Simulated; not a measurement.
## Effect of tensor shear ε_xy = +1.33 % on KTaO3

The reference is KTaO₃ in the cubic perovskite structure (space group Pm-3m, No. 221; a = 4.024 Å). Axes: x, y, z lie along the cube axes.

It is then changed as follows: a pure shear with ε_xy = ε_yx = 0.0133; the atoms relax in the strained cell.

Method: PBE/PAW, no spin-orbit coupling. Γ-centred 8×8×8 mesh, Fermi–Dirac width 0.05 eV.

```csv
quantity,base,changed,shift
volume per atom,13.04 Å³,13.03 Å³,-0.002 Å³
space group,Pm-3m (No. 221),Cmmm (No. 65),–
shortest interatomic distance,2.012 Å,2.012 Å,0.000 Å
energy relative to the base (free energy F),0 meV/atom,+2.9 meV/atom,+2.9 meV/atom
"pressure (mean of the normal stresses, compression positive)",0.01 GPa,0.03 GPa,+0.026 GPa
band gap (an upper bound: an edge found on the path is not a true extremum; the changed cell),2.16 eV,2.11 eV,-0.05 eV
"stress (xx, yy, zz, yz, xz, xy; compression positive)",–,"(0.04, 0.04, 0.03, 0.00, 0.00, -2.62) GPa",–
```

Final structure:

```
CELL_PARAMETERS angstrom
      4.02436     0.05352     0.00000
      0.05352     4.02436     0.00000
      0.00000     0.00000     4.02436
ATOMIC_POSITIONS crystal
  K  0.00000 0.00000 0.00000
  Ta 0.50000 0.50000 0.50000
  O  0.50000 0.00000 0.50000
  O  0.00000 0.50000 0.50000
  O  0.50000 0.50000 0.00000
```

With Ta present, leaving out spin-orbit coupling can change the band edges. Stability against distortions was not tested.
